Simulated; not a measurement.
```
CELL_PARAMETERS angstrom
      4.29874     0.00000     0.00000
      0.00000     6.07934     0.00000
      0.00000     0.00000    27.89622
ATOMIC_POSITIONS crystal
  I  0.75000 0.49901 0.26388
  Cu 0.25000 0.32213 0.29351
  I  0.25000 0.98261 0.34697
  Cu 0.75000 0.72540 0.34292
  I  0.75000 0.49023 0.42278
  Cu 0.25000 0.24004 0.42265
  I  0.25000 0.99059 0.50000
  Cu 0.75000 0.74058 0.50000
  I  0.75000 0.49023 0.57722
  Cu 0.25000 0.24004 0.57735
  I  0.25000 0.98261 0.65303
  Cu 0.75000 0.72540 0.65708
  I  0.75000 0.49901 0.73612
  Cu 0.25000 0.32213 0.70649
```

No spin polarisation.

Calculations: Kohn–Sham DFT with the PBE functional, run with PAW and 420 eV plane waves, spin-orbit coupling left out. k-mesh 8×6×1 (Γ-centred); smearing 0.05 eV (Fermi–Dirac). The cell is a slab with vacuum along z.

Task: Estimate the gap character.

Result: Direct at Γ.

Task: Predict the valence-band top at Γ (three highest levels, from the VBM).

Result: 0.00, -0.06, -0.15 eV.

Task: Estimate the band gap.

Result: 1.41 eV.

With I present, leaving out spin-orbit coupling can change the band edges. Whether these cells are dynamically stable was not tested. The final runs are not spin-polarised. The cell was made from CuI in the zinc blende structure (space group F-43m, No. 216) by this change: a free-standing slab of 7 layers (14 atoms, 2 a layer) is cut normal to [110], with 15 Å of vacuum and the in-plane cell held at bulk.
